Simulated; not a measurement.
Start of a relaxation of (K,Na)(Nb,Ta)O3 alloy cell KNa3Nb2Ta2O12 (perovskite start), prepared with a machine-learned potential:

```xyz
20
Lattice="4.0116 4.0386 0.0134 -3.9974 4.0243 0.0021 0.0113 0.0155 8.0360" Properties=species:S:1:pos:R:3 pbc="T T T"
Na     0.1234     0.1268     0.0820
K      0.0185     0.0201     4.0314
Na     0.0922     4.2400     0.1407
Na     0.1235     4.1857     4.1696
Ta     2.0318     2.0886     2.0444
Nb     2.0467     2.0771     6.0876
Nb    -1.9445     2.0753     2.0348
Ta    -1.9582     2.0727     6.0755
O      2.0087     1.8994    -0.0300
O      1.9219     2.0162     3.9647
O     -2.1264     1.9715    -0.0476
O     -2.0191     1.9155     3.9729
O     -1.9292     3.9880     1.9678
O     -2.0437     3.9743     5.9630
O      1.8387     3.9869     1.9087
O      1.9793     3.9940     6.0305
O     -0.0288     1.8361     1.8649
O     -0.0340     1.9716     6.0448
O     -0.0376     6.0924     1.9785
O     -0.0159     5.9393     5.9384
```

Calculation: PBE (plane waves to 420 eV, PAW). No spin–orbit coupling; the runs are not spin-polarised. Its k-point mesh 4×4×3, Fermi–Dirac width 0.01 eV.

Held fixed: nothing of the cell; free forces relaxed under 0.03 eV/Å.

Problem. What does it relax into, and how much energy is released?

Solution. The energy falls by 0.091 eV, and the end has space group P1.

```xyz
20
Lattice="3.9788 4.0387 0.0010 -3.9622 4.0220 0.0003 0.0007 0.0016 7.9038" Properties=species:S:1:pos:R:3 pbc="T T T"
Na     0.0674     0.0761    -0.0101
K      0.0293     0.0138     3.9435
Na     0.0415     4.2471    -0.0062
Na     0.0611     4.2164     3.9415
Ta     2.0014     2.1007     1.9488
Nb     2.0067     2.1047     5.9468
Nb    -1.9303     2.0932     1.9578
Ta    -1.9270     2.0885     5.9156
O      2.0273     1.7300    -0.0080
O      1.8487     2.1347     3.9445
O     -2.1280     2.1513    -0.0069
O     -2.0150     1.7738     3.9449
O     -1.8124     3.9581     2.1457
O     -1.7966     3.9577     5.7373
O      1.8056     3.9678     1.7642
O      1.8056     3.9687     6.1203
O     -0.0306     1.7691     1.8508
O     -0.0269     1.7594     6.0423
O     -0.0250     6.1131     2.0083
O     -0.0226     6.1212     5.8874
```
